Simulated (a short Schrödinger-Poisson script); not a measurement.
From a short Schrödinger-Poisson script (our own, NumPy): 1D Poisson equation in equilibrium, electrons quantum, Hartree (BenDaniel-Duke, 12 states a valley, the channel's in-plane mass for all, wave functions ending at the dielectric), parabolic valleys, classical holes, full ionisation, no traps, pinning or gate leakage.

System: symmetric double-gate stack, ZrO2 on p-type Si(100), at 300 K.

From the gate side: 3.9 nm ZrO2; 5 nm Si, acceptors 1e15 cm⁻³; 3.9 nm ZrO2.

The device is made up for the run: typed textbook-type constants, with dimensions and the other settings drawn at random. ZrO2: permittivity 25, conduction-band edge (eV) 1.45, gap (eV) 5.7, electron mass (mₑ) 0.3. Si: permittivity 11.7, conduction-band edge (eV) 0, gap (eV) 1.124, Nv at 300 K (cm⁻³) 3.1e19.

Channel valleys (confinement mass, in-plane density-of-states mass, number): Δ2 0.916, 0.19, 2; Δ4 0.19, 0.417, 4. At the gates, both at one voltage, the conduction-band edge of layer 1 lies 1.49 eV − eVg above the Fermi level of the channel. Gaps are held at their typed values at every temperature. Mesh 0.03 nm at interfaces.

Give the sheet density of all electrons at Vg = 0.25 V (cm⁻²); the capacitance of both gates at Vg = 0.85 V (μF/cm²); the gate voltage at 1e11 electrons/cm² (V).

sheet density of all electrons at Vg = 0.25 V (cm⁻²): 7.52e12; capacitance of both gates at Vg = 0.85 V (μF/cm²): 7.19; gate voltage at 1e11 electrons/cm² (V): -0.05.
